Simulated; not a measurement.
DFT, PBE, plane waves, the program's default PAW files: Ru(0001) slab of 4 layers, 3x3, atoms displaced (Ru36), unrelaxed, 36 atoms. Basis and mesh were picked for this test and aren't claimed converged.

| Item | Value |
|---|---|
| cell | 8.12, 8.12, 20.42 Å; 90, 90, 60° |
| distance to the nearest atom | 2.57 to 2.67 Å |
| task | single point |
| k mesh | 4×4×1 |
| hamiltonian.xc | pbe |
| kind of files | paw |
| scf.occupations.method | fermi_dirac |
| scf.occupations.width | 0.1 eV |
| output.forces | true |
| memory maximum (--max-ram) | 200GiB |
| accuracy | medium (default) |
| basis.precision | auto (default) |
| basis.xc_grid | 2 (default) |
| scf.eigensolver.kind | auto (default) |
| scf.mixing.algorithm | auto (default) |
| scf.mixing.preconditioner | auto (default) |
| scf.convergence.dr2_threshold | 1e-07 (default) |
| scf.lower_state_search | light (default) |
| k-points after symmetry | 10 |
| bands at the start | 346 |
| electrons | 576 |
| plane waves at Γ | 22791 |
| cutoff (eV) | 420 |
| FFT grid | 60×60×144 |
| symmetry operations | 1 |

It runs on a single node (Arm Neoverse V2, 96 cores on 1 socket, no SMT, 1 L3 cache group; 94 cores' worth of CPU time may be used).

Each time is the median wall time of two to five repeats, run one at a time on the otherwise empty machine; start-up is included. Processes are pinned to neighbouring cores unless said otherwise. Build: release build for Arm (Neoverse V2), one process with threads. Other compilers and libraries give other times. Scratch files lie in a memory file system.

Started as
```bash
OMP_NUM_THREADS=88 DFT_TIMINGS=1 dft run --backend cpu --threads 88 --max-ram 200GiB --events-out run.ndjson --runs-dir run.runs --progress --plain run.yaml
```
(88 threads, scf.mixing.preconditioner = auto (default)) it takes 9.8 s and 9 SCF iterations (all cycles of the run, searches included).

Q: What happens to the run time with scf.mixing.preconditioner = kerker_dos?

A: About 30 s (2 runs within 1 %): 3.1× as long. The largest move is in band solves (diag): 8.0 s to 27 s. The band solves carry the change: the iterations make 62453 against 194734 applications of H to a band, at 0.13 against 0.14 ms of diag time each. As resolved by the program: preconditioner LDOS against DOS-adaptive Kerker. SCF iterations (all cycles of the run, searches included) go from 9 to 44; applications of H to a band go from 62863 to 195144. Change in the result: energy under 0.001 meV/atom, forces (largest component) 0.026 meV/Å.

Keys are those of the program.
